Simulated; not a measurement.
The reference is InSb in a hypothetical rock salt structure (space group Fm-3m, No. 225; a = 6.0878 Å); at ambient conditions InSb has the zinc blende structure. Axes: x, y, z lie along the cube axes.

Method: r2SCAN, PAW, cutoff 500 eV, scalar-relativistic without spin-orbit coupling.

Base values:

```
Item                  Result
-----------  ---------------
Pressure             0.0 GPa
Space group  Fm-3m (No. 225)
Band gap                zero
```

One thing is altered: uniaxial strain ε_yy = +1.34 %, all other strain components held at zero, atoms relaxed at fixed cell.

### Question
What happens to the energy relative to the base, pressure, space group and band gap?

### Answer
The energy goes up by 1.8 meV/atom; the pressure goes from zero to -0.7 GPa; the space group becomes I4/mmm (No. 139) (base: Fm-3m (No. 225)); the band gap stays zero.

Relaxations can't break the symmetry they start with, and stability was not tested.
